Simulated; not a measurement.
TiO₂ (C2/m, No. 12, 12 atoms in the cell; start mp-554278; a measured phase of this formula has another space group)

These are PBEsol (PAW) values and carry that method's errors.

Numerical settings: plane-wave cutoff 520 eV, 10×10×6 k mesh (along the axes of the cell as run), Fermi–Dirac smearing 0.01 eV, no spin polarisation, scalar-relativistic PAW data made under PBE.

Cell (relaxed at this level):

TiO2 is modelled in the monoclinic space group C2/m (No. 12), Pearson symbol mS24. Lattice parameters: a = 12.1599 Å, b = 3.7302 Å, c = 6.5322 Å, α = γ = 90.00°, β = 106.95°. Ti1 on 4i is surrounded by 1 O at 1.764 Å and 4 O at 1.905–2.007 Å and 1 O at 2.304 Å. Ti2 on 4i is surrounded by 4 O at 1.850–1.921 Å and 2 O at 2.118 Å. O1 on 4i is surrounded by 2 Ti at 1.852–1.905 Å and 1 Ti at 2.120 Å. O2 on 4i has 3 Ti at 1.921–2.007 Å. O3 on 4i is coordinated by 2 Ti at 1.764–1.850 Å. O4 on 4i is surrounded by 2 Ti at 1.945 Å and 1 Ti at 2.118 Å and 1 Ti at 2.304 Å. (Neighbours: up to the widest gap in distance over summed covalent radii, below 1.35, at either atom; cation-cation and far metal-metal contacts left out.)
(The calculation used a cell of 12 atoms; values per cell refer to that cell.)

| Item | Result |
|---|---|
| band gap | 2.81 eV (on the SCF k mesh) |

Note: the relaxation could not lower the start's symmetry, so the cell can be a saddle point above a distorted one.

A start named mp-… is a Materials Project structure, which need not be a measured phase.
